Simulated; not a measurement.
Magnetic orders in cubic anti-perovskite Mn3GeN

Take Mn$_{3}$GeN in the anti-perovskite structure (space group Pm-3m, No. 221; ferromagnetic; an idealised cubic cell of a known compound, whose structure is distorted at room temperature) as the base.

```xyz
5
Lattice="3.7162 0.0000 0.0000 0.0000 3.7162 0.0000 0.0000 0.0000 3.7162" Properties=species:S:1:pos:R:3 pbc="T T T"
Ge     0.0000     0.0000     0.0000
N      1.8581     1.8581     1.8581
Mn     0.0000     1.8581     1.8581
Mn     1.8581     1.8581     0.0000
Mn     1.8581     0.0000     1.8581
```

Each order is relaxed in cell and atoms; arrows give the starting signs on the magnetic atoms.

The values are results of PBEsol (PAW, no spin-orbit coupling), not measurements.

Notes on the quantities. space group: of the atoms, moments ignored; energy relative to the base: σ→0; to 0.01 eV only: unlike meshes or grids.

| variant | shortest interatomic distance | largest site moment | space group | energy relative to the base |
|---|---|---|---|---|
| base | 1.858 Å | 0.65 μB | Pm-3m (No. 221) | 0.00 eV/atom |
| ↑↓↑↓↑↓ start, q = (0, 1/2, 1/2), 10 atoms | 1.864 Å | 1.02 μB | Amm2 (No. 38) | 0.00 eV/atom |
| non-magnetic | 1.854 Å | – | Pm-3m (No. 221) | +0.04 eV/atom |
| ↑↑↓↓↑↓ start, q = (0, 0, 1/2), 10 atoms | 1.854 Å | 1.57 μB | Pmmm (No. 47) | +0.01 eV/atom |
| ↑↑↑↓↓↓ start, q = (1/2, 1/2, 1/2), 10 atoms | 1.852 Å | 1.16 μB | P4/mmm (No. 123) | 0.00 eV/atom |

Other magnetic orders, which the real material may have, were not ruled out. Whether these cells are dynamically stable was not tested. Spin-polarised in the final run: ↑↓↑↓↑↓ start, q = (0, 1/2, 1/2), 10 atoms, base, ↑↑↓↓↑↓ start, q = (0, 0, 1/2), 10 atoms and ↑↑↑↓↓↓ start, q = (1/2, 1/2, 1/2), 10 atoms; the other runs are not. Mn3GeN is magnetic at this level: the non-magnetic run lies 0.04 eV/atom above the ferromagnetic base.
